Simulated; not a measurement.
Computed with PBE (plane waves to 420 eV, PAW).

Electrostatic potential energy of an electron, averaged over planes parallel to the surface, in eV from the Fermi level, for H on the unreconstructed (0001) surface of MoP (top plane Mo), one in a 1x1 cell, started at the site 'top Mo':

(z (Å), V (eV)): (5.51, 4.12); (5.80, 4.12); (6.09, 4.12); (6.38, 4.11); (6.67, 4.09); (6.96, 4.05); (7.25, 3.98); (7.54, 3.86); (7.83, 3.62); (8.12, 3.16); (8.41, 2.31); (8.70, 0.66); (8.99, -3.10); (9.28, -9.58); (9.57, -15.50); (9.86, -17.37); (10.15, -14.46); (10.44, -10.03); (10.73, -9.55); (11.02, -11.97); (11.31, -12.30); (11.60, -9.37); (11.89, -5.64); (12.18, -7.07); (12.47, -12.72); (12.76, -17.23); (13.05, -17.14); (13.34, -12.59); (13.63, -7.31); (13.92, -6.94); (14.21, -10.63); (14.50, -12.47); (14.79, -10.83); (15.08, -7.24); (15.37, -7.60); (15.66, -12.83); (15.95, -17.22); (16.24, -17.09); (16.53, -12.39); (16.82, -6.58); (17.11, -5.00); (17.40, -8.72); (17.69, -11.79); (17.98, -11.51); (18.27, -8.54); (18.56, -7.85); (18.85, -12.40); (19.14, -16.74); (19.43, -16.77); (19.72, -11.97); (20.01, -4.60); (20.30, 1.17); (20.59, 3.63); (20.88, 3.33); (21.17, 3.99); (21.46, 5.92); (21.75, 6.58); (22.04, 6.86); (22.33, 6.97); (22.62, 7.01); (22.91, 7.03); (23.20, 7.03); (23.49, 7.04); (23.78, 7.04); (24.07, 7.04); (24.36, 7.04); (24.65, 7.04); (24.94, 7.04); (25.23, 7.04)

Model: 8-atom slab, 9.4 Å thick at the start under the adsorbate (thin: gaps and levels are the slab's own), 10x10x1 mesh, Fermi-Dirac 0.1 eV, dipole correction, 3 atoms held, the rest relaxed; held to the start's symmetry, so lower structures may exist; no spin, no spin-orbit, no U, no dispersion correction.

Question: The surface cell has an area of 9.10 Å². What dipole along the normal does the step between the two vacuum levels imply?

Answer: the top vacuum level lies 2.91 eV above the bottom one; p = −ε₀ A ΔV/e gives -0.147 e·Å a cell.
